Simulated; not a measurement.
# A computed series for GaN: element substitutions

Base system: GaN in the zinc blende structure (space group F-43m, No. 216; a = 4.498 Å).

Each row replaces one element on all its sites; cell and atoms are relaxed.

Method: PBEsol, PAW, cutoff 420 eV, scalar-relativistic without spin-orbit coupling, earlier PAW set.

**Question.** Only one of these has no band gap in the PBEsol runs. Which?
(A) Ga → Al
(B) N → Sb
(C) Ga → B

**Answer.** B, N → Sb. Computed: Ga → Al: 3.19 eV; N → Sb: zero; Ga → B: 4.29 eV

Spin-orbit coupling, missing from the scalar runs, can matter with Sb. Stability against distortions was not tested. All final runs are without spin polarisation. This is not the structure that AlN has at room temperature and ambient pressure. This is not the structure that GaN has at room temperature and ambient pressure. Real GaSb is a semiconductor with a direct gap: the zero here comes from PBEsol, which underestimates gaps.
